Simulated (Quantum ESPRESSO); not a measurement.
Band structure of Sn (P-1, 2 atoms in the cell).

```yaml
crystal:
  lattice:
    - [0.00000, 3.28498, 3.28498]
    - [3.28498, 0.00000, 3.28498]
    - [3.28498, 3.28498, 0.00000]
  atoms:
    - { symbol: Sn, position: [0.99946, 0.99667, 0.00515] }
    - { symbol: Sn, position: [0.25054, 0.25333, 0.24485] }
```

Method of the run: PBE, GBRV 1.5 ultrasoft (PBE) pseudopotentials (plane waves; Quantum ESPRESSO 7.5).

Settings: ecutwfc = 40 Ry; ecutrho = 200 Ry; occupations = smearing; smearing = cold; degauss = 0.0073499 Ry; potentials = {Sn: sn_pbe_v1.4.uspp.F.UPF}; K_POINTS = automatic 7 7 7 0 0 0; nbnd = 20; conv_thr = 1e-10 Ry.

The starting cell comes from a database of computed structures (which also holds hypothetical and non-ambient phases and stackings), without a prior relaxation at this level. Its atoms were displaced at random from the sites of space group no. 227.

Levels in eV from the Fermi level, bands 11 to 18:
| point | 11 | 12 | 13 | 14 | 15 | 16 | 17 | 18 |
|---|---|---|---|---|---|---|---|---|
| Γ | -10.28 | -0.82 | 0.06 | 0.13 | 0.31 | 2.12 | 2.27 | 2.33 |
| X | -7.39 | -7.23 | -2.29 | -2.23 | 0.88 | 1.01 | 7.53 | 7.63 |
| W | -7.34 | -7.18 | -2.85 | -2.77 | 3.39 | 3.41 | 4.05 | 4.18 |
| K | -7.76 | -6.78 | -3.10 | -1.95 | 1.15 | 3.43 | 5.70 | 6.01 |
| L | -8.72 | -6.12 | -1.06 | -0.89 | 0.02 | 3.19 | 3.43 | 5.79 |
| U | -7.65 | -6.92 | -3.15 | -1.88 | 1.27 | 3.36 | 5.70 | 5.91 |

Bands cross the Fermi level along this path, so the cell is metallic at this level.
